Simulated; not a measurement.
In a free linear chain of Al atoms, spin-degenerate bands cross the Fermi level 2 times between Γ and the zone edge.

Method: PBE (plane waves to 420 eV, PAW). Mesh 1×1×60. No spin polarisation, so a magnetic state wasn't tested. One-dimensional cell, images about 11 Å apart. A hypothetical model. It keeps the symmetry and period of its start, so it need not be a minimum against all distortions. Distortions with a period longer than the two-atom cell, which can open a gap at the Fermi level, weren't tried.

### Question
What are the conductance and the two-terminal resistance of a perfect, endless piece?

### Answer
Each crossing on the half of the zone with k > 0 has a partner at −k, so it gives one mode in each direction. Counting spin there are 4 modes, each carrying e²/h = 38.74 μS. G = 4 × 38.74 = 155.0 μS and R = 1/G = 6.45 kΩ, whatever the length. Scattering by phonons, roughness and contacts can only raise R.
